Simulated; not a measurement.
```xyz
15
Lattice="17.0000 0.0000 0.0000 0.0000 19.5000 0.0000 0.0000 0.0000 5.8039" Properties=species:S:1:pos:R:3 pbc="T T T"
Na     5.9964     5.6140     2.9020
Na     5.5177     7.7602     5.8039
Na     5.3620     9.7500     2.9020
Na     5.5177    11.7398     5.8039
Na     5.9964    13.8860     2.9020
Na     8.5000     5.6865     0.0000
Na     8.5000     7.9118     2.9020
Na     8.5000     9.7500     0.0000
Na     8.5000    11.5882     2.9020
Na     8.5000    13.8135     0.0000
Na    11.0036     5.6140     2.9020
Na    11.4823     7.7602     0.0000
Na    11.6380     9.7500     2.9020
Na    11.4823    11.7398     0.0000
Na    11.0036    13.8860     2.9020
```

The numbers are results of PBE (plane waves to 420 eV, PAW), not measurements. Mesh 1×1×12. No spin polarisation. One-dimensional cell, images about 11 Å apart. A model structure. Only distortions within the start's symmetry and period were free. Buckling under compression is shut out by symmetry and the short period.

**Question.** Say what this body is, and give its properties.

**Answer.** Bare Na wire along [110], 15 atoms a period. An idealised model, cut from the bulk lattice.
```
Item                                                                                                                Result
--------------------------------------------------------------------  ----------------------------------------------------
largest distance between nuclei across the axis                                                                     9.67 Å
energy over the bulk Na                                                                                      +206 meV/atom
PBE gap                                                                                               none (under 0.01 eV)
crossings of the Fermi level between Γ and the zone edge (49 points)  6, each for both spins (ideal conductance 6 × 2e²/h)
axial stiffness dF/dε                                                                                               7.8 nN
```
